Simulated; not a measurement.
## Nb on the In site in bixbyite In2O3

These are PBE, PAW (plane waves to 420 eV) values and carry that method's errors. Cell: 80 sites, 1×1×1 repeats of a cell of 80 atoms; final energies on a 2×2×2 Γ-centred mesh. Site at the start: the In site of twofold symmetry. Finite-size correction: monopole term and site-potential alignment. Dielectric constants: PBE linear response of the host. Host gap at this level: 0.94 eV. A cell of this size leaves errors of a few tenths of an eV. The semilocal functional narrows the gap, so deep levels can fall outside it. Spin–orbit coupling is left out. Each state is the lowest found from its start.

Formation energies E_f are given with the Fermi level at the valence-band maximum. Chemical conditions: In-rich (Δμ(In) = 0.00 eV, Δμ(Nb) = -2.78 eV, bounded by Nb2O5 (C2/c); only phases computed here count, gases as isolated molecules at 0 K); O-rich (Δμ(In) = -3.89 eV, Δμ(Nb) = -9.27 eV, bounded by Nb2O5 (C2/c); only phases computed here count, gases as isolated molecules at 0 K). Reference phases: In: tetragonal indium, Nb: bcc Nb.

Charges with a result: +2, +1, 0, −1. Others weren't obtained, and one of them could lie lower, also by skipping a charge.

```json
[
 {"charge": "+2", "moment (μB)": "not spin-polarised", "point group": "C2", "largest move off a lattice site (Å)": "0.29", "image correction with alignment (eV)": "0.65", "E_f, In-rich (eV)": "-3.54", "E_f, O-rich (eV)": "-0.95", "above the lowest spin state (eV)": "0.00"},
 {"charge": "+1*", "moment (μB)": "quenched", "point group": "C2", "largest move off a lattice site (Å)": "0.29", "image correction with alignment (eV)": "–", "E_f, In-rich (eV)": "–", "E_f, O-rich (eV)": "–", "above the lowest spin state (eV)": "0.00"},
 {"charge": "0*", "moment (μB)": "0.0", "point group": "C2", "largest move off a lattice site (Å)": "0.30", "image correction with alignment (eV)": "–", "E_f, In-rich (eV)": "–", "E_f, O-rich (eV)": "–", "above the lowest spin state (eV)": "0.00"},
 {"charge": "0*", "moment (μB)": "not spin-polarised", "point group": "C2", "largest move off a lattice site (Å)": "0.30", "image correction with alignment (eV)": "–", "E_f, In-rich (eV)": "–", "E_f, O-rich (eV)": "–", "above the lowest spin state (eV)": "0.00"},
 {"charge": "−1†", "moment (μB)": "quenched", "point group": "–", "largest move off a lattice site (Å)": "0.30", "image correction with alignment (eV)": "-0.02", "E_f, In-rich (eV)": "–", "E_f, O-rich (eV)": "–", "above the lowest spin state (eV)": "0.00"},
 {"charge": "−1†", "moment (μB)": "quenched", "point group": "–", "largest move off a lattice site (Å)": "0.30", "image correction with alignment (eV)": "-0.02", "E_f, In-rich (eV)": "–", "E_f, O-rich (eV)": "–", "above the lowest spin state (eV)": "0.00"}
]
```

* At this level the carrier isn't localised at the defect: at charge +1 electrons occupy the conduction band; at charge 0 electrons occupy the conduction band. Such a state is shallow or no state of the defect, and this cell gives it no level.

† Not settled in this cell, so no level is given: charge −1: a level filled in part, level within 0.1 eV of a band edge or past it.

Point groups are those of the whole cell at tolerances of 0.03 and 0.1 Å ("near" where only the looser one holds); none is given for unsettled states.

Starting moments that weren't kept: charge +1 began with 1 μB and ended with 0.0; charge 0 began with 2 μB and ended with 0.0; charge −1 began with 3 μB and ended with 0.0; charge −1 began with 1 μB and ended with 0.0.

Flagged in the runs: a doubtful potential alignment, a host whose relaxation on this sampling wasn't shown to rest, a strain field that reaches the edge of the cell, host ions not shown at rest.
